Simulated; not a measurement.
Start from Li in the bcc (W type) structure (space group Im-3m, No. 229; a = 3.435 Å; relaxed with 0.1 eV smearing). Axes: x, y, z lie along the cube axes.

(Cell as relaxed with PBE.)

Levels (PAW, earlier PAW set): PBE (420 eV, spin-orbit coupling left out); r2SCAN (500 eV, scalar-relativistic without spin-orbit coupling).

Each level relaxes its own structure.

```csv
base,PBE,r2SCAN
volume per atom,20.26 Å³,21.00 Å³
lattice parameter a,3.435 Å,3.476 Å
band gap,zero,zero
```

Perturbation: uniaxial strain ε_yy = −5.68 %, all other strain components held at zero, atoms relaxed at fixed cell.

| quantity | PBE | r2SCAN |
|---|---|---|
| energy relative to the base (free energy F) | +3.4 meV/atom | +3.3 meV/atom |
| pressure (mean of the normal stresses, compression positive) | 0.9 GPa | 0.8 GPa |
| shortest interatomic distance | 2.919 Å | 2.955 Å |

PBE's shortest interatomic distance lies 0.0353 Å below r2SCAN's (1.2 %). Neither level is exact; r2SCAN is the comparison here, not a measurement.

No phonon test of stability was made.
